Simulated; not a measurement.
(MgO)11/(ZnO)7 rock salt (001) superlattice on ZnO (ZnO held in this type, which need not be the stable form), space group P4/mmm.

```xyz
36
Lattice="3.0618 0.0000 0.0000 0.0000 3.0618 0.0000 0.0000 0.0000 38.2646" Properties=species:S:1:pos:R:3 pbc="T T T"
Mg     0.0000     0.0000    -0.0339
O      1.5309     1.5309    -0.0078
Mg     1.5309     1.5309     2.0900
O      0.0000     0.0000     2.0852
Mg     0.0000     0.0000     4.1894
O      1.5309     1.5309     4.1905
Mg     1.5309     1.5309     6.2924
O      0.0000     0.0000     6.2922
Mg     0.0000     0.0000     8.3945
O      1.5309     1.5309     8.3945
Mg     1.5309     1.5309    10.4967
O      0.0000     0.0000    10.4967
Mg     0.0000     0.0000    12.5989
O      1.5309     1.5309    12.5989
Mg     1.5309     1.5309    14.7010
O      0.0000     0.0000    14.7012
Mg     0.0000     0.0000    16.8040
O      1.5309     1.5309    16.8029
Mg     1.5309     1.5309    18.9034
O      0.0000     0.0000    18.9082
Mg     0.0000     0.0000    21.0273
O      1.5309     1.5309    21.0012
Zn     1.5309     1.5309    23.1504
O      0.0000     0.0000    23.1360
Zn     0.0000     0.0000    25.2967
O      1.5309     1.5309    25.3000
Zn     1.5309     1.5309    27.4646
O      0.0000     0.0000    27.4633
Zn     0.0000     0.0000    29.6290
O      1.5309     1.5309    29.6290
Zn     1.5309     1.5309    31.7935
O      0.0000     0.0000    31.7947
Zn     0.0000     0.0000    33.9613
O      1.5309     1.5309    33.9580
Zn     1.5309     1.5309    36.1077
O      0.0000     0.0000    36.1220
```

These are PBE (plane waves to 420 eV, PAW) values and carry that method's errors. No spin–orbit coupling; PBE gaps are too small against experiment. Its k-point mesh 8×8×1, Fermi–Dirac width 0.01 eV.

Task: List the levels next to the gap at Γ of this cell's own (folded) zone, from the top of the valence band (the table ends after a fixed count of bands, which can cut a degenerate set).

Result: 
```csv
band,E − E_v (eV)
v4,-0.821
v3,-0.821
v2,-0.758
v1,-0.758
c1,1.222
c2,2.148
c3,3.084
c4,3.724
```
